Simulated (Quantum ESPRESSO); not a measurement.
A user runs Quantum ESPRESSO on HoRh (Pm-3m, 2 atoms in the cell) and asks whether the run is sound. The aim is a self-consistent single point with DFT, PBEsol, plane waves, SSSP 1.1.2 efficiency (PBE) pseudopotentials.

Cell that was meant: a = 3.3770 Å, b = 3.3770 Å, c = 3.3770 Å, α = 90.00°, β = 90.00°, γ = 90.00°.

Part of the input:

```fortran
 ecutrho = 480
 occupations = 'smearing'
 smearing = 'fermi-dirac'
 degauss = 0.136
 nspin = 2
 starting_magnetization(2) = 0.190
 input_dft = 'pbesol'
```

Output (repeated stretches shortened):

```
     Message from routine setup:
     using ibrav=0 with symmetry is DISCOURAGED, use correct ibrav instead
     G-vector sticks info
   [... lines left out ...]
        k(    1) = (   0.0000000   0.0000000   0.0000000), wk =   0.0019531
        k(    2) = (   0.0000000   0.0000000   0.1250000), wk =   0.0117188
        k(    3) = (   0.0000000   0.0000000   0.2500000), wk =   0.0117188
   [... 32 lines left out ...]

     Dense  grid:    46297 G-vectors     FFT dimensions: (  45,  45,  45)

     Smooth grid:    16279 G-vectors     FFT dimensions: (  32,  32,  32)

     Initial potential from superposition of free atoms

     starting charge      37.9953, renormalised to      38.0000
     Self-consistent Calculation

     iteration #  1     ecut=    60.00 Ry     beta= 0.30

     Threshold (ethr) on eigenvalues was too large:
     Diagonalizing with lowered threshold

     total energy              =   -1039.67200661 Ry
     estimated scf accuracy    <       0.07194514 Ry

     total magnetization       =     1.60 Bohr mag/cell
     absolute magnetization    =     1.63 Bohr mag/cell

     iteration #  2     ecut=    60.00 Ry     beta= 0.30

     total energy              =   -1039.67143747 Ry
     estimated scf accuracy    <       0.10922299 Ry

   [... lines left out ...]

   [... 12 blocks of this kind left out ...]

     iteration # 16     ecut=    60.00 Ry     beta= 0.30

     total energy              =   -1039.72777031 Ry
     estimated scf accuracy    <          2.7E-09 Ry

     total magnetization       =     0.00 Bohr mag/cell
     absolute magnetization    =     0.00 Bohr mag/cell

     iteration # 17     ecut=    60.00 Ry     beta= 0.30

     Magnetic moment per site  (integrated on atomic sphere of radius R)
     atom   1 (R=0.357)  charge= 15.7190  magn=  0.0000
     atom   2 (R=0.357)  charge= 18.8755  magn= -0.0000
     End of self-consistent calculation

     the Fermi energy is    19.2843 ev

!    total energy              =   -1039.72777031 Ry
     estimated scf accuracy    <          1.7E-10 Ry
     smearing contrib. (-TS)   =      -2.08770376 Ry
     internal energy E=F+TS    =   -1037.64006655 Ry

     total magnetization       =    -0.00 Bohr mag/cell
     absolute magnetization    =     0.00 Bohr mag/cell

     convergence has been achieved in  17 iterations

     Forces acting on atoms (cartesian axes, Ry/au):

     atom    1 type  1   force =     0.00000000    0.00000000    0.00000000
     atom    2 type  2   force =     0.00000000    0.00000000    0.00000000

     Total force =     0.000000     Total SCF correction =     0.000000

          total   stress  (Ry/bohr**3)                   (kbar)     P=      221.16
   0.00150339   0.00000000   0.00000000          221.16        0.00        0.00
   0.00000000   0.00150339   0.00000000            0.00      221.16        0.00
   0.00000000   0.00000000   0.00150339            0.00        0.00      221.16

   JOB DONE.
```

Question: Is anything amiss in this input, and did it matter?

Answer: The run is not sound. The fault is an energy in the wrong unit. A bare number is read in the key's own unit, and eV, Ry (13.6 eV) and Ha (27.2 eV) lie far apart, so the setting ends up far from the one that was meant. To fix it, convert the value to the unit that the key expects. The run converged in 17 iterations without an error; against the sound input the free energy drops by 9.55 eV/atom, the pressure goes from -2.87 to 22.12 GPa and the size of the net moment goes from 1.90 to 0.00 μB/atom.

An input that runs soundly differs in these lines (not the only fix; some lines may just follow from the change or write a value another way):
```diff
- degauss = 0.136
+ degauss = 0.0099958
```

With that input, the run converged in 23 iterations: free energy E − TS -14127.1213 eV; Fermi level (on the code's own zero) 18.57 eV; pressure -2.87 GPa; size of the cell's spin moment 3.79 μB; site moments (μB, in the program's spheres or projections) Rh 0.05, Ho 3.72 (DFT, PBEsol, plane waves, SSSP 1.1.2 efficiency (PBE) pseudopotentials).

On the sound input: the starting cell comes from a database of published, mostly measured structures (it also holds non-ambient and calculated ones), without a prior relaxation at this level. With one magnetic atom in the cell only a parallel order is possible. With U or open f shells several self-consistent states can exist. The f electrons are in the valence without U or exact exchange, which can misplace them near the Fermi level. Spin-orbit terms, which matter for f shells, are left out.
